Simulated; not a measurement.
A structure of (AlN)5/(TiN)3 rock salt (001) superlattice on AlN (AlN held in this type, which need not be the stable form) off equilibrium:

```
CELL_PARAMETERS angstrom
      2.87831     0.00000     0.00000
      0.00000     2.87831     0.00000
      0.00000     0.00000    16.74115
ATOMIC_POSITIONS crystal
  Al 0.00000 0.00000 0.00000
  N  0.50000 0.50000 0.00000
  Al 0.50000 0.50000 0.12157
  N  0.00000 0.00000 0.12157
  Al 0.00000 0.00000 0.24314
  N  0.50000 0.50000 0.24314
  Al 0.50000 0.50000 0.36472
  N  0.00000 0.00000 0.36472
  Al 0.00000 0.00000 0.48629
  N  0.50000 0.50000 0.48629
  Ti 0.50000 0.50000 0.61243
  N  0.00000 0.00000 0.61243
  Ti 0.00000 0.00000 0.74314
  N  0.50000 0.50000 0.74314
  Ti 0.50000 0.50000 0.87386
  N  0.00000 0.00000 0.87386
```

Calculation: PBE (plane waves to 420 eV, PAW). No spin–orbit coupling; the runs are not spin-polarised. Its k-point mesh 13×13×3, Fermi–Dirac width 0.05 eV.

Q: What forces act on the atoms (eV/Å, in the order given), and what is the pressure?

A: 
| atom | Fx | Fy | Fz |
|---|---|---|---|
| Al1 | 0.000 | 0.000 | -0.235 |
| N2 | 0.000 | 0.000 | 0.792 |
| Al3 | 0.000 | 0.000 | -0.006 |
| N4 | 0.000 | 0.000 | 0.012 |
| Al5 | 0.000 | 0.000 | 0.000 |
| N6 | 0.000 | 0.000 | 0.000 |
| Al7 | 0.000 | 0.000 | 0.006 |
| N8 | 0.000 | 0.000 | -0.012 |
| Al9 | 0.000 | 0.000 | 0.235 |
| N10 | 0.000 | 0.000 | -0.792 |
| Ti11 | 0.000 | 0.000 | 1.875 |
| N12 | 0.000 | 0.000 | -1.003 |
| Ti13 | 0.000 | 0.000 | 0.000 |
| N14 | 0.000 | 0.000 | 0.000 |
| Ti15 | 0.000 | 0.000 | -1.875 |
| N16 | 0.000 | 0.000 | 1.003 |

Pressure: 8.84 GPa.
